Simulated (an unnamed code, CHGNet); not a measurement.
## Ladder of methods for the formation enthalpy of 1T (CdI2-type) MgI2

Reference value: -1.268 ± 0.02 eV/atom (measured, 298 K, copied from a table, unchecked, not corrected to a static lattice; as tabulated in Wang et al. (2021), doi:10.1038/s41598-021-94550-5).

Task: What do CHGNet-r²SCAN, LDA, PBE, PBEsol, PBE-D3(BJ), PBE-D4, rVV10, r²SCAN, r²SCAN-D4, r²SCAN+rVV10, HSE06, PBE0 give, and how far is each from the reference?

Result: 
```tsv
level (code)	value (eV/atom)	difference (eV/atom)
CHGNet-r²SCAN (CHGNet)	-1.289	-0.021
LDA (unnamed code)	-1.072	+0.196
PBE (unnamed code)	-1.068	+0.200
PBEsol (unnamed code)	-1.067	+0.201
PBE-D3(BJ) (unnamed code)	-1.072	+0.196
PBE-D4 (unnamed code)	-1.110	+0.158
rVV10 (unnamed code)	-1.053	+0.215
r²SCAN (unnamed code)	-1.230	+0.038
r²SCAN-D4 (unnamed code)	-1.242	+0.026
r²SCAN+rVV10 (unnamed code)	-1.222	+0.046
HSE06 (unnamed code)	-1.209	+0.059
PBE0 (unnamed code)	-1.222	+0.046
```

Nearest, with the levels after CHGNet-r²SCAN each too close to it to be ranked against it (though not all too close to each other) by a margin of 0.030 eV/atom (twice that across the reference) picked here for doubts on the reference and the settings, and for temperature and zero-point motion: CHGNet-r²SCAN (-0.021 eV/atom), r²SCAN-D4 (+0.026 eV/atom), r²SCAN (+0.038 eV/atom), r²SCAN+rVV10 (+0.046 eV/atom), PBE0 (+0.046 eV/atom), HSE06 (+0.059 eV/atom). rVV10 (+0.215 eV/atom), PBEsol (+0.201 eV/atom), PBE (+0.200 eV/atom), LDA (+0.196 eV/atom) and PBE-D3(BJ) (+0.196 eV/atom) miss by most, too close to rank by the same margin. Within 0.3 eV/atom: CHGNet-r²SCAN, LDA, PBE, PBEsol, PBE-D3(BJ), PBE-D4, rVV10, r²SCAN, r²SCAN-D4, r²SCAN+rVV10, HSE06, PBE0. The lowest first-principles rung that does so: DFT without exact exchange (LDA, PBE, PBEsol, PBE-D3(BJ), PBE-D4, rVV10, r²SCAN, r²SCAN-D4, r²SCAN+rVV10).

The reference has no zero-point or thermal correction, while the calculations are for a static lattice, so the differences are not the levels' errors alone.  Density-functional levels without +SOC have no spin–orbit coupling, which shifts binding energies of heavy elements. LDA, PBE, PBEsol, r²SCAN, HSE06, PBE0: the cell comes from a level without a dispersion term, which matters for the spacing of layers, chains or molecules. HSE06, PBE0: hybrids on metals (here the Mg reference) are sensitive to the k mesh and can open a false gap. Each level is taken at its own relaxed cell. PBE-D4, r²SCAN-D4: the runs warned that a distance in the relaxed geometry lies near a switch of the dispersion term, which can move the cell. The unnamed code's density-functional and Hartree–Fock values are scalar-relativistic unless marked +SOC, with PAW data made under PBE.

Machine-learned potentials (CHGNet-r²SCAN) are trained on DFT data, which may include these solids.

Differences are worked out from the printed values.

The unnamed code is a quantum-chemistry and plane-wave program.
